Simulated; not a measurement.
Start of a relaxation of Y-slab on MoS2 (a run towards one local minimum of the spacing) (MoS2 trigonal-prismatic (1H); layers strained to one cell):

```xyz
24
Lattice="6.3080 0.0000 0.0000 -3.1540 5.4629 0.0000 0.0000 0.0000 32.4500" Properties=species:S:1:pos:R:3 pbc="T T T"
S      1.5770     0.9105     9.0000
S      0.0000     3.6419     9.0000
S      4.7310     0.9105     9.0000
S      3.1540     3.6419     9.0000
Mo     0.0000     1.8210    10.5600
Mo    -1.5770     4.5524    10.5600
Mo     3.1540     1.8210    10.5600
Mo     1.5770     4.5524    10.5600
S      1.5770     0.9105    12.1200
S      0.0000     3.6419    12.1200
S      4.7310     0.9105    12.1200
S      3.1540     3.6419    12.1200
Y      3.1540     1.8210    15.0200
Y      3.1540     5.4629    15.0200
Y      0.0000     3.6419    15.0200
Y      1.0513     5.4629    17.8300
Y     -2.1027     3.6419    17.8300
Y      1.0513     1.8210    17.8300
Y      3.1540     1.8210    20.6400
Y      3.1540     5.4629    20.6400
Y      0.0000     3.6419    20.6400
Y      1.0513     5.4629    23.4500
Y     -2.1027     3.6419    23.4500
Y      1.0513     1.8210    23.4500
```

Method: PBE+D3(BJ) (plane waves to 420 eV, PAW). Scalar-relativistic, without spin–orbit coupling; the runs are not spin-polarised. Its k-point mesh 6×6×1, Fermi–Dirac width 0.05 eV. A dipole correction is on.

Held fixed: the whole cell; x and y of atoms 19, 20, 21, 22, 23, 24 are held; free forces relaxed under 0.012 eV/Å.

Question: What does it relax into, and how much energy is released?

Answer: The energy falls by 1.013 eV, and the end has space group P3, which the start had and the run cannot lower; the largest move of an atom within the cell is 0.514 Å (Y13).

```xyz
24
Lattice="6.3080 0.0000 0.0000 -3.1540 5.4629 0.0000 0.0000 0.0000 32.4500" Properties=species:S:1:pos:R:3 pbc="T T T"
S      1.6012     0.9292     9.2787
S      0.0000     3.6419     9.2224
S      4.7027     0.9220     9.2787
S      3.1581     3.6116     9.2787
Mo    -0.0055     1.8455    10.8004
Mo    -1.5530     4.5448    10.8004
Mo     3.1540     1.8210    10.8851
Mo     1.5584     4.5353    10.8004
S      1.5279     0.8862    12.4958
S      0.0000     3.6419    12.3826
S      4.7766     0.8801    12.4958
S      3.1575     3.6966    12.4958
Y      3.1540     1.8210    14.5065
Y      3.1540     5.4629    14.7061
Y      0.0000     3.6419    15.0715
Y      1.1139     5.5916    17.5584
Y     -2.2454     3.6317    17.5584
Y      1.1315     1.7024    17.5584
Y      3.1540     1.8210    20.3911
Y      3.1540     5.4629    20.3939
Y      0.0000     3.6419    20.2735
Y      1.0513     5.4629    23.1024
Y     -2.1027     3.6419    23.1024
Y      1.0513     1.8210    23.1024
```
